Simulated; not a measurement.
Start from Mg3Sb2 (space group P-3m1, No. 164; a = 4.569 Å, c = 7.250 Å). Axes: x lies along a and z along c of the hexagonal cell.

All numbers come from r2SCAN (plane waves to 500 eV, PAW, scalar-relativistic without spin-orbit coupling), earlier PAW set.

For the base:

```
Item                                  Result
---------------------  ---------------------
Valence-band top at Γ  0.00, -0.41, -0.41 eV
Band gap                             0.61 eV
Gap character                indirect, Γ → K
```

It is then changed as follows: tensile biaxial strain of 4.32 % in the plane normal to [001], as in epitaxy on a mismatched substrate; the out-of-plane cell vector and the atoms relax.

Question: How does this affect the valence-band top at Γ, band gap and gap character?

Answer: The valence-band top at Γ (three highest levels, from the VBM) goes from 0.00, -0.41, -0.41 eV to 0.00, -0.79, -0.79 eV; the band gap falls by 0.37 eV (0.61 eV → 0.24 eV); the gap character changes from indirect, Γ → K to indirect, Γ → a point off the high-symmetry points, about 0.417 along an in-plane reciprocal vector and 0.286 along c* (signs depend on the choice of cell). Band edges of both cells were located on a Γ-centred 12 × 12 × 7 k-mesh, so the true minimum may lie slightly off this point, and in the unstrained cell a competing minimum between mesh points, off the high-symmetry points, could have been missed.

With Sb present, leaving out spin-orbit coupling can change the band edges. No phonon test of stability was made. The small gap of Mg3Sb2 under biaxial strain +4.32 %, plane normal [001], relaxed out of plane can change with the level of theory.

The program is a quantum-chemistry and plane-wave code.
